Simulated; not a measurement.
## hypothetical rock salt GaAs with two functionals, biaxial strain −0.16 %, plane normal [001], relaxed out of plane

Consider GaAs in the rock salt structure (space group Fm-3m, No. 225; a = 5.394 Å; a hypothetical phase, not in the database extracts checked; relaxed with 0.1 eV smearing). Axes: x, y, z lie along the cube axes.

(Cell as relaxed with PBE.)

Levels (PAW, earlier PAW set): PBE (420 eV, scalar-relativistic without spin-orbit coupling); r2SCAN (500 eV, scalar-relativistic without spin-orbit coupling).

Each level relaxes its own structure.

```csv
base,PBE,r2SCAN
volume per atom,19.61 Å³,18.93 Å³
lattice parameter a,5.394 Å,5.330 Å
band gap,zero,zero
```

The change: compressive biaxial strain of 0.16 % in the plane normal to [001], as in epitaxy on a mismatched substrate; the out-of-plane cell vector and the atoms relax.

| quantity | PBE | r2SCAN |
|---|---|---|
| mean in-plane stress (compression positive) | +0.2 GPa | ___ |
| out-of-plane strain | +0.08 % | ___ |

Task: Predict the r2SCAN column.

Result: 
- mean in-plane stress (compression positive), r2SCAN: +0.3 GPa
- out-of-plane strain, r2SCAN: +0.09 %

The two differ in detail. Neither level is exact; r2SCAN is the comparison here, not a measurement.

Whether these cells are dynamically stable was not tested. The final runs are not spin-polarised.
